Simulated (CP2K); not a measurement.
A short convergence ladder for SiO₂ (Cmm2, 6 atoms in the cell)

```
SiO2
1.0
    4.19254     0.00000     0.00000
    0.00000     4.19254     0.00000
    0.00000     0.00000     2.67801
Si O
2 4
Direct
  0.00000   0.00000   0.01867
  0.50000   0.50000   0.50000
  0.30600   0.30600   0.00000
  0.80600   0.19400   0.50000
  0.19400   0.80600   0.50000
  0.69400   0.69400   0.00000
```

Base method: PBE, GPW, DZVP-MOLOPT-SR-GTH basis, GTH-PBE potentials (GTH_POTENTIALS) (CP2K).

Base settings: CUTOFF = 450 Ry; REL_CUTOFF = 50 Ry; SMEAR/METHOD = FERMI_DIRAC; ELECTRONIC_TEMPERATURE = 232.09 K; KPOINTS/SCHEME = MONKHORST-PACK 3 3 4; GAMMA_CENTERED = T; XC_FUNCTIONAL = PBE; Si/BASIS_SET = DZVP-MOLOPT-SR-GTH; Si/POTENTIAL = GTH-PBE-q4; O/BASIS_SET = DZVP-MOLOPT-SR-GTH.

**The width of Fermi-Dirac smearing**

The mesh stays at the base's, so the ladder's end is converged at best in this setting alone.

Only quantities that move along the ladder and can be compared are tabulated; the gap is left out on so coarse a mesh.

| ELECTRONIC_TEMPERATURE | free energy less the last step's (meV/atom) | pressure (GPa) | largest difference of a force vector from the last step's (eV/Å) |
|---|---|---|---|
| 11604.5 K | -19.41 | 10.73 | 0.068 |
| 5802.26 K | -0.17 | 7.87 | 0.001 |
| 2320.9 K | 0.00 | 7.81 | 0.000 |
| 1160.45 K | 0.00 | 7.81 | 0.000 |

Widest ELECTRONIC_TEMPERATURE that holds the pressure within 1 GPa of the last step, with all finer ones: 5802.26 K; the step before is off by 2.9 GPa.

Widest ELECTRONIC_TEMPERATURE that holds the forces within 0.005 eV/Å of the last step, with all finer ones: 5802.26 K; the step before is off by 0.068 eV/Å.

Widest ELECTRONIC_TEMPERATURE that holds the free energy within 5 meV/atom of the last step, with all finer ones: 5802.26 K; the step before is off by 19 meV/atom.

On the base run: the starting cell has typed, rounded lattice constants, without a prior relaxation at this level. Its lattice was rescaled by up to half a per cent. One atom was moved a little off its site on purpose. Values carry the incompleteness of an atom-centred basis. In the base run, with a pressure of about 8 GPa the cell is away from its equilibrium volume at this level. In the base run, forces exceed 1 eV/Å.
